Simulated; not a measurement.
## Fault energy of cubic AlN on sliding a {111} shuffle plane along <112>

Cell of 6 layers at fixed height, atoms free along the normal alone. Materials are held in the type named, stable or not.

Method: PBE (plane waves to 420 eV, PAW). No spin–orbit coupling; PBE gaps are too small against experiment.

```csv
slide (a/6<112>),γ (mJ/m²)
0.2,…
0.4,768
0.5,1075
0.6,1362
0.8,1757
1.25,1923
1.5,2461
1.75,…
```

Task: Fill in the missing entries.

Result: 
- 0.2, γ (mJ/m²): 229
- 1.75, γ (mJ/m²): 3298
